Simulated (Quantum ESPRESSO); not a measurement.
A user runs Quantum ESPRESSO on MoSe₂ (P6_3/mmc, 6 atoms in the cell) and asks whether the run is sound. The aim is a self-consistent single point with DFT, PBE, plane waves, PSlibrary PAW (PBE) pseudopotentials.

This input was run:

```fortran
&control
  calculation = 'scf'
  prefix = 'run'
  outdir = './tmp/'
  pseudo_dir = './'
  tprnfor = .true.
  tstress = .true.
/
&system
  ibrav = 4
  celldm(1) = 6.375183796
  celldm(3) = 4.17820035755
  nat = 5
  ntyp = 2
  ecutwfc = 55
  ecutrho = 330
  occupations = 'fixed'
  nbnd = 34
/
&electrons
  conv_thr = 1.0d-10
/
ATOMIC_SPECIES
Mo    95.9500  Mo.pbe-spn-kjpaw_psl.1.0.0.UPF
Se    78.9710  Se.pbe-n-kjpaw_psl.1.0.0.UPF
ATOMIC_POSITIONS crystal
Mo    0.000000000    0.000000000    0.250000000
Mo    0.000000000    0.000000000    0.750000000
Se    0.333333333    0.666666667    0.368950000
Se    0.666666667    0.333333333    0.631050000
Se    0.666666667    0.333333333    0.868950000
Se    0.333333333    0.666666667    0.131050000
K_POINTS automatic
7 7 1  0 0 0
```

Output, abridged:

```
     file Mo.pbe-spn-kjpaw_psl.1.0.0.UPF: wavefunction(s)  4S 4D renormalized
     file Se.pbe-n-kjpaw_psl.1.0.0.UPF: wavefunction(s)  4S renormalized
     G-vector sticks info
     --------------------
     sticks:   dense  smooth     PW     G-vecs:    dense   smooth      PW
   [... lines left out ...]
     Se                6.00    78.97100     Se( 1.00)

      6 Sym. Ops. (no inversion) found

   Cartesian axes

     site n.     atom                  positions (alat units)
         1        Mo     tau(   1) = (   0.0000000   0.0000000   1.0445501  )
         2        Mo     tau(   2) = (   0.0000000   0.0000000   3.1336503  )
         3        Se     tau(   3) = (  -0.0000000   0.5773503   1.5415470  )
         4        Se     tau(   4) = (   0.5000000   0.2886751   2.6366533  )
         5        Se     tau(   5) = (   0.5000000   0.2886751   3.6306472  )

     number of k points=     8
                       cart. coord. in units 2pi/alat
        k(    1) = (   0.0000000   0.0000000   0.0000000), wk =   0.0408163
        k(    2) = (   0.0000000   0.1649572   0.0000000), wk =   0.2448980
        k(    3) = (   0.0000000   0.3299144   0.0000000), wk =   0.2448980
   [... 5 lines left out ...]

     Dense  grid:    94991 G-vectors     FFT dimensions: (  40,  40, 160)

     Smooth grid:    51485 G-vectors     FFT dimensions: (  32,  32, 125)

     Initial potential from superposition of free atoms

     starting charge      45.9980, renormalised to      46.0000
     Self-consistent Calculation

     iteration #  1     ecut=    55.00 Ry     beta= 0.70

     Threshold (ethr) on eigenvalues was too large:
     Diagonalizing with lowered threshold

     total energy              =   -1295.67765476 Ry
     estimated scf accuracy    <       0.33414853 Ry

     iteration #  2     ecut=    55.00 Ry     beta= 0.70

     total energy              =   -1295.46167068 Ry
     estimated scf accuracy    <       2.58899200 Ry

     iteration #  3     ecut=    55.00 Ry     beta= 0.70

     total energy              =   -1295.79600091 Ry
     estimated scf accuracy    <       0.29240381 Ry

   [... 11 blocks of this kind left out ...]

     iteration # 15     ecut=    55.00 Ry     beta= 0.70

     total energy              =   -1295.84810296 Ry
     estimated scf accuracy    <          1.9E-10 Ry

     iteration # 16     ecut=    55.00 Ry     beta= 0.70
     End of self-consistent calculation

     highest occupied, lowest unoccupied level (ev):     7.0630    7.1682

!    total energy              =   -1295.84810296 Ry
     estimated scf accuracy    <          2.4E-12 Ry

     convergence has been achieved in  16 iterations

     Forces acting on atoms (cartesian axes, Ry/au):

     atom    1 type  1   force =     0.00000000    0.00000000    0.04921139
     atom    2 type  1   force =     0.00000000    0.00000000    0.00118434
     atom    3 type  2   force =     0.00000000    0.00000000   -0.05066061
     atom    4 type  2   force =     0.00000000    0.00000000    0.01410780
     atom    5 type  2   force =     0.00000000    0.00000000   -0.01384293

     Total force =     0.073351     Total SCF correction =     0.000003

          total   stress  (Ry/bohr**3)                   (kbar)     P=      -67.79
  -0.00055204   0.00000000   0.00000000          -81.21        0.00        0.00
   0.00000000  -0.00055204  -0.00000000            0.00      -81.21       -0.00
   0.00000000   0.00000000  -0.00027840            0.00        0.00      -40.95

   JOB DONE.
```

**Question.** Can these results be used? Check the input.

**Answer.** The run is not sound. The fault is an atom count that does not match the list of atoms. The program trusts the stated count: too many runs off the end of the list, too few drops the atoms at the end of the list, here with only a warning near the top of the log. To fix it, make the count match the list. The run converged in 16 iterations without an error; against the sound input the pressure goes from -3.34 to -6.78 GPa and the largest force goes from 0.379 to 1.303 eV/Å. The full log also holds: “Warning: card SE    0.333333333    0.666666667    0.131050000 ignored”.

The sound input it was made from differs as follows (other fixes are possible):
```diff
-  nat = 5
+  nat = 6
```

With that input, the run converged in 10 iterations: free energy E − TS -20210.1853 eV; pressure -3.34 GPa; largest force (vector length) 0.379 eV/Å (DFT, PBE, plane waves, PSlibrary PAW (PBE) pseudopotentials).

On the sound input: the starting cell comes from a database of computed structures (which also holds hypothetical and non-ambient phases and stackings), without a prior relaxation at this level. Its lattice was rescaled by a random factor within 2.5 % of one. Spin polarisation is off. With a pressure of about -3 GPa the cell is away from its equilibrium volume at this level.
